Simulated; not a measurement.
## C: point defects

Base system: an 8-atom supercell of C in the diamond structure (space group Fd-3m, No. 227) at its relaxed geometry.

```xyz
8
Lattice="-3.5716 0.0000 0.0000 0.0000 0.0000 3.5716 0.0000 3.5716 0.0000" Properties=species:S:1:pos:R:3 pbc="T T T"
C     -1.7858     1.7858     1.7858
C      0.0000     0.0000     1.7858
C      0.0000     1.7858     0.0000
C     -1.7858     0.0000     0.0000
C     -0.8929     2.6787     2.6787
C     -2.6787     0.8929     2.6787
C     -2.6787     2.6787     0.8929
C     -0.8929     0.8929     0.8929
```

One neutral defect a cell, atoms relaxed at fixed cell.

Computed with PBE (plane waves to 420 eV, PAW, without spin-orbit coupling), earlier PAW set.

```json
[
 {"variant": "perfect supercell", "largest displacement of a host atom from its site in the perfect cell": "–", "pressure": "0.0 GPa"},
 {"variant": "Li interstitial (started 1.46 Å from the nearest host atom)", "largest displacement of a host atom from its site in the perfect cell": "0.07 Å", "pressure": "61.0 GPa"},
 {"variant": "Pb on a C site", "largest displacement of a host atom from its site in the perfect cell": "0.26 Å", "pressure": "224.0 GPa"},
 {"variant": "C interstitial (started 1.46 Å from the nearest host atom)", "largest displacement of a host atom from its site in the perfect cell": "0.64 Å", "pressure": "110.7 GPa"},
 {"variant": "Mo on a C site", "largest displacement of a host atom from its site in the perfect cell": "0.23 Å", "pressure": "155.9 GPa"},
 {"variant": "C vacancy", "largest displacement of a host atom from its site in the perfect cell": "0.10 Å", "pressure": "-0.2 GPa"}
]
```

Other magnetic orders, which the real material may have, were not ruled out. The cell is small, so the values are those of an ordered compound at a high defect concentration; dilute-limit values will differ. A case with no gap was solved on a k-mesh chosen for an insulator, which is coarse for it. Starting moments died away, wholly or in part, for Li interstitial (started 1.46 Å from the nearest host atom), Pb on a C site, C interstitial (started 1.46 Å from the nearest host atom) and Mo on a C site and more; another magnetic solution may exist.

The program is a first-principles code.
